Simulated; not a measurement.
Terminations of the (010) face of monoclinic ZrO2 against the chemical potential of O. Δμ(O) runs from -5.13 eV (Zr-rich) to 0 (O-rich), a span set by the bulk's formation energy; reservoirs: ½ O2(g), hcp Zr. Values are surface energies in J/m², without vibrational terms. Labels give the top and bottom planes; other terminations than these are not in the comparison.

All values below come from PBE (plane waves to 420 eV, PAW).

```json
[
 {"Δμ(O) (eV)": "-5.13", "Zr / Zr (stoichiometric)": "2.19", "2 O / 2 O (excess 2 O)": "5.29", "O / O (excess 1 Zr)": "2.16"},
 {"Δμ(O) (eV)": "-4.10", "Zr / Zr (stoichiometric)": "2.19", "2 O / 2 O (excess 2 O)": "4.69", "O / O (excess 1 Zr)": "2.76"},
 {"Δμ(O) (eV)": "-3.08", "Zr / Zr (stoichiometric)": "2.19", "2 O / 2 O (excess 2 O)": "4.09", "O / O (excess 1 Zr)": "3.35"},
 {"Δμ(O) (eV)": "-2.05", "Zr / Zr (stoichiometric)": "2.19", "2 O / 2 O (excess 2 O)": "3.50", "O / O (excess 1 Zr)": "3.95"},
 {"Δμ(O) (eV)": "-1.03", "Zr / Zr (stoichiometric)": "2.19", "2 O / 2 O (excess 2 O)": "2.90", "O / O (excess 1 Zr)": "4.55"},
 {"Δμ(O) (eV)": "0.00", "Zr / Zr (stoichiometric)": "2.19", "2 O / 2 O (excess 2 O)": "2.30", "O / O (excess 1 Zr)": "5.15"}
]
```
